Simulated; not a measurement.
S interstitial in BeS (F-43m) (the name describes the start): one set of geometries, relaxed with PBE, evaluated (PAW, plane waves to 420 eV, 500 eV under r2SCAN) with PBE, r2SCAN.

Details: 64-site cell; 2×2×2 shifted k-points; start: void with 4Be nearest; charged states image-corrected; energies good to tenths of an eV; relaxed from one start, so a lower configuration may exist; flagged in the runs: a doubtful potential alignment, a strain field that reaches the edge of the cell.

| quantity | PBE | r2SCAN |
|---|---|---|
| host gap (eV) | 3.15 | ? |
| ε(+1/0) above the VBM (eV) | 0.33 | ? |
| largest moment on one atom at charge +1 (μB) | 0.15 | ? |
| neutral formation energy against S8 molecule in a box (eV) | 4.01 | ? |

Given the lower rungs, what does r2SCAN give?


- host gap (eV), r2SCAN: 3.60
- ε(+1/0) above the VBM (eV), r2SCAN: 0.46
- largest moment on one atom at charge +1 (μB), r2SCAN: 0.16
- neutral formation energy against S8 molecule in a box (eV), r2SCAN: 4.12

The program is a quantum-chemistry and plane-wave code.
